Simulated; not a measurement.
Surface: Si(111) 1x1 surface, 6 top atoms, 3 bilayers, bottom bilayer H-capped and fixed, every top atom capped by F; cell 11.5 x 6.6 Å; about 7 Å thick over the host's atoms, 18 atoms held. The numbers are results of PBE-D3(BJ) (plane waves to 420 eV, PAW), not measurements. Sampling: 1x2x1 k points. The slab states were run without spin polarisation. Slab thickness, cell and mesh are as stated and are not converged limits. No zero-point or entropy terms are included. Each state was relaxed from one prepared geometry.

One SiF2 a cell is brought to Si(111):F. Relaxed result near the molecule:

```
atom    x (Å)   y (Å)   z (Å)
------  -----  ------  ------
F(15)   1.599   3.423  11.126
Si(17)  5.795   3.357   9.469
F(30)   3.760  -0.188  11.157
F(31)   6.121   3.548  11.111
Si(d0)  4.264   2.587  11.986
F(d1)   3.954   3.858  12.917
F(d2)   5.159   1.651  12.935
```

Problem. What is the adsorption energy against the free SiF2 and the slab before, and how much of it is dispersion?

Solution. -0.18 eV (negative: bound); the D3 term gives -0.37 eV of it. Its closest contacts to the rest of the cell: Si(d0)...F(31) 2.27 Å, F(d2)...F(31) 2.80 Å, F(d1)...F(31) 2.84 Å.
